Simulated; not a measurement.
A run: Mg2Ge; r2SCAN, PAW, 500 eV (spin-orbit coupling left out).

Input:

Input:
```yaml
crystal:
  lattice:
    - [0, 3.1836061089, 3.1836061089]
    - [3.1836061089, 0, 3.1836061089]
    - [3.1836061089, 3.1836061089, 0]
  atoms:
    - { symbol: Ge, position: [0, 0, 0] }
    - { symbol: Mg, position: [0.25, 0.25, 0.25] }
    - { symbol: Mg, position: [0.75, 0.75, 0.75] }
basis: { ecutwfc: 500, ecutrho_ratio: 4, xc_grid: 4, fft_grid_basis: typed }
kpoints: { mp_grid: { grid: [9, 9, 9] } }
hamiltonian:
  xc: r2scan
  dispersion: none
  pseudopotentials: { kind: paw }
scf: { occupations: { method: fermi_dirac, width: 0.05 }, convergence: { dr2_threshold: 0.0000000003 } }
output: { forces: true, stress: true }
```

Output (explanatory and most iteration lines left out):

```
Pseudopotential: Ge, paw, valence charge 14
Pseudopotential: Mg, paw, valence charge 10
Crystal: 3 atoms, lattice volume = 64.534 Å³
Basis set: ecut = 500 eV, 1639 PW (Γ), exchange–correlation on 144×144×144 points (64 copies of the dense FFT grid, shifted against one another)
Bands: 21, of which v1, the nominal top of the filled ones, is band 17 counted from 1 (16 counted from 0)
Symmetry: 48 space group operations
Space group: Fm-3m (ITA 225), of the structure as read, at distance tolerance 4.0e-5 Å
k-points: 35 of 729
Functional: x = r2scan, c = r2scan; τ floored in thin density (d = 2e-4 eV/Å³)
SCF iter   1: F=—  HF=-8156.751421 eV  |F-HF|=—  |Δ(HF+E_count)|=         —  Δρ=6.63e-3  dr2=1.16e-2  dr2_τ=4.21e-3  ethr=1.77e-3  ⟨swp⟩=6.0  Hψ=3499  notcnv=0
SCF iter   2: F=—  HF=-8156.773779 eV  |F-HF|=—  |Δ(HF+E_count)|=   2.24e-2  Δρ=1.87e-3  dr2=1.19e-3  dr2_τ=5.78e-5  ethr=3.42e-5  ⟨swp⟩=2.0  Hψ=1751  notcnv=0
SCF 1 converged in 7 iterations: F = -8156.774094 eV  dr2 = 2.25e-10
SCF converged after 7 iterations
Free energy (F): -8156.774094 eV
Internal energy: -8156.774032 eV  (E = F + TS)
E sigma→0 (E₀):  -8156.774063 eV
Entropy (-TS):   -0.000063 eV (-0.021 meV/atom)
Fermi energy:    7.104906 eV
--- Forces (eV/Å), atoms counted from 1 ---
  atom   1  Ge    -0.00000000     0.00000000     0.00000000
  atom   2  Mg     0.00000000    -0.00000000    -0.00000000
  atom   3  Mg     0.00000000     0.00000000     0.00000000
--- Stress (GPa, compression-positive) ---
       -0.008290       0.000000       0.000000
        0.000000      -0.008290       0.000000
       -0.000000      -0.000000      -0.008290
  P = ⅓ Tr σ = -0.0083 GPa (-0.083 kbar)
```

No phonon test of stability was made. The cell is Mg₂Ge in the anti-fluorite structure (space group Fm-3m, No. 225).
